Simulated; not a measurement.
Band offsets of ZnSe less AlAs at a (110) junction, both in the zinc blende type on the lattice of Ge, plain interfaces, from a 7/7 superlattice relaxed at PBE. Every level ran on that geometry; hybrids on coarser meshes.

Methods: PBE (plane waves to 420 eV, PAW); HSE06 (plane waves to 420 eV, PAW). Geometries and values that name no level are of the first. No spin–orbit coupling; PBE gaps are too small against experiment. Its k-point mesh 6×4×1, Fermi–Dirac width 0.01 eV. HSE06 ran on meshes of its own (5×4×5, 4×3×1); its edges and gaps are taken over the mesh and over extra points off it, mostly where PBE has its edges.

| level | valence offset (eV) | conduction offset (eV) | alignment |
|---|---|---|---|
| PBE | -0.45 | -0.83 | type II |
| HSE06 edges, PBE line-up | … | … | … |
| HSE06 | … | … | – |

Task: Complete the blanks.

Result: 
- HSE06 edges, PBE line-up, valence offset (eV): -0.64
- HSE06 edges, PBE line-up, conduction offset (eV): -0.55
- HSE06 edges, PBE line-up, alignment: type II
- HSE06, valence offset (eV): -0.66
- HSE06, conduction offset (eV): -0.56

Against the last row, PBE's valence offset differs by +0.21 eV and its conduction offset by -0.27 eV (PBE less that row).
